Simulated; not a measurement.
We consider L1₂ (Cu3Au-type) Ni3Si, described by LDA (plane waves, PAW).

Numerical settings: plane-wave cutoff 520 eV, 18×18×18 k mesh, Fermi–Dirac smearing of 0.022 eV (chosen automatically), no spin polarisation, scalar-relativistic PAW data made under PBE.

Computed at the level's own relaxed cell.

Elastic tensor (GPa, Voigt notation, ions relaxed):

```
  374.8   201.6   201.6     0.0     0.0     0.0
  201.6   374.8   201.6     0.0     0.0     0.0
  201.6   201.6   374.8     0.0     0.0     0.0
    0.0     0.0     0.0   155.1     0.0     0.0
    0.0     0.0     0.0     0.0   155.1     0.0
    0.0     0.0     0.0     0.0     0.0   155.1
```

Worked from these constants: the tetragonal shear constant is C′ = (C11 − C12)/2 = 86.6 GPa against C44 = 155.1 GPa, so the tetragonal shear is the softer. The Zener ratio C44/C′ is 1.79 (1 for an isotropic solid), and the Cauchy pressure C12 − C44 is 46.5 GPa. With C11 + 2C12 = 778.0 GPa all three Born conditions hold; they don't test modes at the zone boundary.

Computed values are for the static lattice.
